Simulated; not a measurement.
## A self-consistent single point of KF (Fm-3m, 2 atoms in the cell) with the unnamed code

Computed with PBE, PAW files (plane waves; the unnamed code).

The input file:

Unnamed-code input:
```yaml
# KF
crystal:
  lattice:
    - [0.00000000, 2.65627300, 2.65627300]
    - [2.65627300, 0.00000000, 2.65627300]
    - [2.65627300, 2.65627300, 0.00000000]
  atoms:
    - { symbol: K, position: [0.00000000, 0.00000000, 0.00000000] }
    - { symbol: F, position: [0.50000000, 0.50000000, 0.50000000] }
kpoints:
  mp_grid:
    grid: [6, 6, 6]
hamiltonian:
  xc: pbe
  pseudopotentials:
    paw: { folder: ./paw }
    kind: paw
scf:
  occupations:
    method: fixed
output:
  forces: true
  eigenvalues: true
  stress: true
```

The program printed (abridged):

```
WARN basis.ecutwfc = 420 eV, the default
WARN dft: RAYON_NUM_THREADS=1 ignored (pool sized by the plan → 1); use --threads N
Pseudopotentials: kind: paw
Pseudopotential: K, paw, valence charge 9
Pseudopotential: F, paw, valence charge 7
Crystal: 2 atoms, lattice volume = 37.484 Å³
Basis set: ecut = 420 eV, 725 PW (Γ), exchange–correlation on 54×54×54 points (8 copies of the dense FFT grid, shifted against one another)
Bands: 12, of which v1, the nominal top of the filled ones, is band 8 counted from 1 (7 counted from 0)
Symmetry: 48 space group operations
Space group: Fm-3m (ITA 225), of the structure as read, at distance tolerance 3.3e-5 Å
k-points: 16 of 216
Initial density: superposition of atomic densities (chi_scale 0.1, normalization cell, long waves kept (reshape's long-wave potential 0.00 eV rms))
Initial wavefunctions: pseudopotential atomic-orbital guess
Eigensolver: davidson
Functional: x = pbe(κ = 0.804, μ = 0.2195149727645171), c = pbe(β = 0.06672455060314922)
SCF iter   1: F=—  HF=-2351.839098 eV  |F-HF|=—  |Δ(HF+E_count)|=         —  Δρ=1.96e-1  dr2=1.24e1  ethr=3.10e-3  ⟨swp⟩=4.1  Hψ=1047  notcnv=0  defer=20
all-band conjugate gradients solve this SCF's bands
preconditioner: auto → none
SCF iter   2: F=—  HF=-2350.646565 eV  |F-HF|=—  |Δ(HF+E_count)|=    1.19e0  Δρ=1.63e-1  dr2=6.21e0  ethr=3.10e-3  ⟨swp⟩=3.9  Hψ=634  notcnv=0  defer=26
SCF iter   3: F=—  HF=-2348.784709 eV  |F-HF|=—  |Δ(HF+E_count)|=    1.86e0  Δρ=2.69e-2  dr2=2.11e-1  ethr=3.10e-3  ⟨swp⟩=3.1  Hψ=411  notcnv=0  defer=21
SCF iter   4: F=—  HF=-2348.798495 eV  |F-HF|=—  |Δ(HF+E_count)|=   1.38e-2  Δρ=1.21e-2  dr2=3.82e-2  ethr=1.32e-3  ⟨swp⟩=2.0  Hψ=466  notcnv=0  defer=30
SCF iter   5: F=—  HF=-2348.793094 eV  |F-HF|=—  |Δ(HF+E_count)|=   5.40e-3  Δρ=1.29e-3  dr2=5.74e-4  ethr=2.39e-4  ⟨swp⟩=2.1  Hψ=391  notcnv=0  defer=30
SCF iter   6: F=—  HF=-2348.793609 eV  |F-HF|=—  |Δ(HF+E_count)|=   5.16e-4  Δρ=4.53e-4  dr2=8.04e-5  ethr=3.58e-6  ⟨swp⟩=2.7  Hψ=329  notcnv=0  defer=30
SCF iter   7: F=—  HF=-2348.793613 eV  |F-HF|=—  |Δ(HF+E_count)|=   3.72e-6  Δρ=1.03e-4  dr2=4.30e-6  ethr=5.02e-7  ⟨swp⟩=2.0  Hψ=274  notcnv=0  defer=18
SCF iter   8: F=—  HF=-2348.793613 eV  |F-HF|=—  |Δ(HF+E_count)|=   2.87e-7  Δρ=2.89e-5  dr2=3.48e-7  ethr=2.69e-8  ⟨swp⟩=2.0  Hψ=239  notcnv=0  defer=27
SCF iter   9: F=-2348.793613 eV  HF=-2348.793613 eV  |F-HF|=2.28e-9  |Δ(HF+E_count)|=   8.34e-8  Δρ=2.65e-6  dr2=2.68e-9  ethr=6.25e-10  ⟨swp⟩=6.1  Hψ=1097  notcnv=0
SCF 1 converged in 9 iterations: F = -2348.793613 eV  dr2 = 2.68e-9
SCF converged after 9 iterations
Free energy (F): -2348.793613 eV
Harris-Foulkes:  -2348.793613 eV  (|F-HF|=2.28e-9)
Internal energy: -2348.793613 eV  (E = F + TS)
E sigma→0 (E₀):  -2348.793613 eV
Fermi energy:    1.573934 eV
--- Per-component energies (eV) ---
  E_band       = -122.983521
  E_kinetic    = 454.432196
  E_local      = -1107.420553  (includes V_loc(G=0)·N_el)
  E_nonlocal   = 99.699533
  E_hartree    = 399.240101
  E_xc         = -214.002059
  E_vxc        = -266.166552  (∫ρ·V_xc dr)
  E_paw        = -986.887362  (= ΣΔE_a)
  E_vpaw       = -102.007670  (= ΣTr[D̂ρ^β])
  E_aug_tail   = 0.000695  (compensation charges beyond the density's cutoff)
  E_ewald      = -993.856163
  E_smearing   = -0.000000  (= −TS)
  E_closure    = 0.000000  (closes the sum)
  Σ components = -2348.793613   (vs F -2348.793613, Δ=0.00e0)
--- Forces (eV/Å), atoms counted from 1 ---
  atom   1  K     -0.00000000     0.00000000     0.00000000
  atom   2  F      0.00000000    -0.00000000     0.00000000
  max |Σ_I F_I| component: 3.44e-29 eV/Å
--- Stress (GPa, compression-positive) ---
        2.028372       0.000000      -0.000000
        0.000000       2.028372       0.000000
       -0.000000      -0.000000       2.028372
  P = ⅓ Tr σ = 2.0284 GPa (20.284 kbar)
  The stress holds the Pulay correction. Without it, at fixed plane waves, as pw.x and ABINIT print it: P = 1.8596 GPa
--- Band table (eV; the first three rows and the last of 16) ---
  k-point 0: bands = ["-24.5001", "-17.0864", "-7.7371", "-7.7371", "-7.7371", "1.5739", "1.5739", "1.5739", "7.8496", "12.3001", "12.3001", "12.3001"]
  k-point 1: bands = ["-24.4747", "-17.1103", "-7.8092", "-7.7466", "-7.7466", "1.3371", "1.4806", "1.4806", "8.6022", "11.9225", "12.6602", "12.6602"]
  k-point 2: bands = ["-24.4232", "-17.1589", "-7.9514", "-7.7653", "-7.7653", "0.9392", "1.2999", "1.2999", "10.1565", "11.7383", "13.3802", "13.3802"]
  k-point 15: bands = ["-24.3726", "-17.1282", "-8.2360", "-8.0530", "-7.8605", "1.2469", "1.3893", "1.4604", "10.5653", "12.2841", "12.6143", "15.1214"]
```

The run converged in 9 iterations.

The starting cell comes from a database of computed structures (which also holds hypothetical and non-ambient phases and stackings), without a prior relaxation at this level. Its lattice was rescaled by a random factor within 2.5 % of one. The unnamed code's pressure includes its estimate of the finite-basis (Pulay) stress.
